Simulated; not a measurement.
Surface: monolayer MoS2, 4x4 cell, one far atom fixed; cell 12.7 x 12.7 Å at 60°; in-plane lattice constant set by hand. The numbers are results of PBE-D3(BJ) (plane waves to 420 eV, PAW), not measurements. k mesh 1 x 1 x 1. The slab states were run without spin polarisation. No Hubbard U. Cell and mesh are as stated and are not converged limits. All energies are electronic energies at 0 K, without vibrations. Relaxed states are local minima reached from one prepared geometry each.

One B2H6 a cell is brought to monolayer MoS2. Relaxed result near the molecule:

```csv
atom,x (Å),y (Å),z (Å)
S(6),4.753,6.385,4.121
S(45),3.164,9.136,4.120
B(a0),5.229,7.501,7.388
B(a1),4.350,9.016,7.376
H(a2),4.456,8.058,6.478
H(a3),5.108,8.450,8.298
H(a4),6.355,7.483,6.986
H(a5),4.693,6.511,7.790
H(a6),4.896,9.997,6.967
H(a7),3.222,9.046,7.771
```

What is the adsorption energy against the free B2H6 and the slab before, and how much of it is dispersion?

-0.28 eV (negative: bound); the D3 term gives -0.32 eV of it. Its closest contact to the surface is H(a2) to S(45) at 2.90 Å; no covalent or hydrogen bond holds it, so it is physisorbed.
